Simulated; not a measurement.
**Pressure series in GaN**

Take GaN in the rock salt structure (space group Fm-3m, No. 225; a = 4.219 Å) as the base.

Cell and atoms are relaxed at each pressure.

All numbers come from an electronic-structure code, PBEsol, PAW, cutoff 420 eV, without spin-orbit coupling.

```tsv
variant	volume per atom	band gap
base	9.39 Å³	0.54 eV
pressure −2 GPa	9.47 Å³	0.49 eV
pressure −1 GPa	9.43 Å³	0.51 eV
pressure 0.3 GPa	9.38 Å³	0.55 eV
pressure 0.7 GPa	9.36 Å³	0.56 eV
pressure 1.5 GPa	9.33 Å³	0.58 eV
pressure 3 GPa	___	___
pressure 5 GPa	___	___
pressure 7.5 GPa	9.11 Å³	0.73 eV
```

Question: Fill in the withheld entries from the trend.

Answer: 
- pressure 3 GPa, volume per atom: 9.27 Å³
- pressure 3 GPa, band gap: 0.62 eV
- pressure 5 GPa, volume per atom: 9.20 Å³
- pressure 5 GPa, band gap: 0.67 eV

Load acts through the strain it causes; cell and atoms are relaxed under it. No phonon test of stability was made. No other phases were tried under pressure. This is not the structure that GaN has at room temperature and ambient pressure.
